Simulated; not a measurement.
Input and output of a self-consistent single point for a (111) slab of Pd (cut from a parent of space group no. 225; 12 atoms in the cell).

Method: LDA (PW92), PAW files made with PBE (plane waves).

```
Pd
1.0
    5.57425     0.00000     0.00000
    2.78712     4.82744     0.00000
    0.00000     0.00000    18.52330
Pd
12
Cartesian
  5.99232   3.45967   6.99999
  1.81163   1.04595   6.99999
  4.59876   1.04595   6.99999
  3.20519   3.45967   6.99999
  3.20519   1.85052   9.26171
  7.38587   4.26424   9.26171
  4.59875   4.26424   9.26171
  5.99231   1.85052   9.26171
  0.41807   0.24137  11.52331
  4.59875   2.65509  11.52331
  1.81163   2.65509  11.52331
  3.20519   0.24137  11.52331
```

Reference input (self-consistent single point, DFT, PBE, plane waves, PAW files): kpoints.mp_grid.grid = 7 7 1; hamiltonian.xc = pbe; hamiltonian.pseudopotentials = {kind: paw} (the program's default PAW files); scf.occupations.method = cold; scf.occupations.width = 0.1 eV; efield.axis = 3; efield.dipole_correction = true. This run's input differs from it in these lines:

Input:
```diff
@@ -22,3 +22,3 @@
 hamiltonian:
-  xc: pbe
+  xc: lda
   pseudopotentials: { paw: { folder: ./paw }, kind: paw }
```

The program printed (abridged):

```
SCF iter   1: F=—  HF=-82144.646393 eV  |F-HF|=—  |Δ(HF+E_count)|=         —  Δρ=1.12e-1  dr2=7.63e1  ethr=3.10e-3  p=0.000 e·Å  D=3.23e-10 V/Å  ΔV_dip=-0.00 eV  dr2_dipole=1.22e-7  V_vac-E_F(+/−)=2.91/2.91 eV  ⟨swp⟩=6.5  Hψ=4039  notcnv=0  defer=18
all-band conjugate gradients solve this SCF's bands
efield: sawtooth ramp at fractional position 0.9500 (placed from the atoms, in the widest stretch of the axis that holds none …
   [... lines left out ...]
SCF iter  12: F=—  HF=-82128.286526 eV  |F-HF|=—  |Δ(HF+E_count)|=   7.83e-8  S|Δr|=    0.00e0  Δρ=4.29e-6  dr2=4.75e-7  ethr=1.24e-9  p=0.000 e·Å  D=2.88e-6 V/Å  ΔV_dip=-0.00 eV  dr2_dipole=1.73e-7  V_vac-E_F(+/−)=5.63/5.63 eV  ⟨swp⟩=1.0  Hψ=934  [...]
SCF iter  13: F=-82128.286526 eV  HF=-82128.286526 eV  |F-HF|=6.79e-8  |Δ(HF+E_count)|=   1.70e-8  S|Δr|=    0.00e0  Δρ=1.71e-6  dr2=6.39e-8  ethr=4.63e-11  p=0.000 e·Å  D=7.06e-7 V/Å  ΔV_dip=-0.00 eV  dr2_dipole=1.45e-8  V_vac-E_F(+/−)=5.63/5.63 eV [...]
SCF 1 converged in 13 iterations: F = -82128.286526 eV  dr2 = 6.39e-8
Stability not checked (fill_not_monotonic)
Free energy (F): -82128.286526 eV
Internal energy: -82128.300343 eV  (E = F + TS)
E sigma→0 (E₀):  -82128.291132 eV
Entropy (-TS):   0.013817 eV (1.151 meV/atom)
Fermi energy:    3.204630 eV
Dipole field:    D = -0.000102 V/Å  (p = -0.000280 e·Å, saw-weighted, corrected)
Work function:   Φ+ = 5.6290 eV   Φ− = 5.6272 eV
Levels:          The Fermi level and band energies are counted from a zero that moves with the ramp; work functions are not
--- Forces (eV/Å), atoms counted from 1 ---
   [... lines left out ...]
  atom   6  Pd    -0.00000000    -0.00000000    -0.00041822
  atom   7  Pd    -0.00000000    -0.00000000    -0.00041822
  atom   8  Pd    -0.00000000    -0.00000000    -0.00041822
  atom   9  Pd    -0.00000000    -0.00000000    -0.54757888
  atom  10  Pd     0.00000000    -0.00000000    -0.54757888
  atom  11  Pd    -0.00000000    -0.00000000    -0.54757888
  atom  12  Pd     0.00000000    -0.00000000    -0.54757888
```

The run converged in 13 iterations. Against the reference run the largest force goes from 0.090 to 0.548 eV/Å.

The starting cell comes from a database of computed structures (which also holds hypothetical and non-ambient phases and stackings), without a prior relaxation at this level. The slab is cut from that crystal, and its faces are unrelaxed. Its lattice was rescaled in the plane by a random factor within 2.5 % of one. Spin polarisation is off.
